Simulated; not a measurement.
Input:

```
InSe
1.0
    3.88044     0.00000     0.00000
   -1.94022     3.36056     0.00000
    0.00000     0.00000    16.13231
In Se
4 4
Direct
  0.33333   0.66667   0.66542
  0.66667   0.33333   0.16542
  0.66667   0.33333   0.33458
  0.33333   0.66667   0.83458
  0.33333   0.66667   0.08236
  0.66667   0.33333   0.58236
  0.66667   0.33333   0.91764
  0.33333   0.66667   0.41764
```

No spin polarisation.

All numbers come from PBE-D3(BJ)/PAW, without spin-orbit coupling, earlier PAW set. Settings: 9×9×2 k-points, 0.05 eV Fermi–Dirac smearing.

**Question.** Predict the pressure and space group.

**Answer.** Pressure (mean of the normal stresses, compression positive): 44.9 kbar
Space group: P6_3/mmc (No. 194)

The cells carry an imposed strain or load. Stability against distortions was not tested. The cell was made from InSe in the beta-GaS type structure (space group P6_3/mmc, No. 194; layered, stacked along the Cartesian z axis) by this change: isotropic strain −3.76 %.
